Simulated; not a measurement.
A structure of (Hf,Si)O2 alloy cell Hf5O16Si3 (monoclinic (baddeleyite) start) off equilibrium:

```xyz
24
Lattice="10.0414 0.0029 -1.5604 -0.0297 4.7897 -0.1711 0.0787 -0.1703 5.3954" Properties=species:S:1:pos:R:3 pbc="T T T"
Si     0.9870     2.1255     3.6144
Hf     6.5491     1.9443     2.6939
Si     4.0226     2.5405     0.9386
Hf     8.7364     2.7445     0.0295
Hf     3.5425     4.3347     3.4769
Si     8.9018     4.6487     2.9800
Hf     1.5530     0.3301     1.0629
Hf     6.3435    -0.0094    -0.0267
O      0.3030     1.0698     4.7422
O      5.3780     0.6247     3.7513
O      4.5908     3.5571    -0.2827
O      9.7148     4.1781    -0.9757
O      4.7386     3.0348     2.4365
O      9.5720     3.4079     1.9219
O      0.3803     1.7305     2.0663
O      5.3405     1.2914     1.0672
O      1.9431     3.3239     4.2870
O      7.5533     3.5036     3.6402
O      3.0424     1.3463     0.2231
O      7.8561     1.1914    -1.0260
O      2.3167     1.0298     3.0046
O      7.9997     0.7232     1.8751
O      2.6974     3.5932     1.5484
O      7.0225     3.2032     0.9185
```

All values below come from PBE (plane waves to 420 eV, PAW). Spin–orbit coupling is left out. Its k-point mesh 2×4×4, Fermi–Dirac width 0.01 eV.

What forces act on the atoms (eV/Å, in the order given), and what is the pressure?


| atom | Fx | Fy | Fz |
|---|---|---|---|
| Si1 | 0.035 | 0.187 | -0.041 |
| Hf2 | 0.191 | -0.080 | 0.236 |
| Si3 | 0.071 | -0.054 | 0.178 |
| Hf4 | -0.050 | -0.210 | -0.025 |
| Hf5 | 0.015 | -0.102 | -0.139 |
| Si6 | -0.177 | 0.091 | 0.025 |
| Hf7 | -0.076 | -0.028 | 0.105 |
| Hf8 | 0.074 | 0.067 | 0.161 |
| O9 | -0.061 | 0.055 | -0.069 |
| O10 | -0.062 | 0.023 | 0.125 |
| O11 | -0.012 | -0.144 | 0.022 |
| O12 | 0.004 | 0.078 | -0.152 |
| O13 | 0.074 | -0.010 | -0.191 |
| O14 | 0.022 | 0.220 | 0.124 |
| O15 | -0.075 | -0.024 | -0.058 |
| O16 | -0.258 | -0.038 | -0.169 |
| O17 | 0.029 | 0.012 | 0.080 |
| O18 | 0.137 | 0.082 | 0.045 |
| O19 | -0.062 | -0.013 | -0.115 |
| O20 | 0.106 | -0.081 | -0.116 |
| O21 | 0.015 | 0.126 | -0.010 |
| O22 | -0.003 | -0.100 | 0.059 |
| O23 | -0.105 | -0.014 | 0.013 |
| O24 | 0.167 | -0.044 | -0.089 |

Pressure: 1.59 GPa.
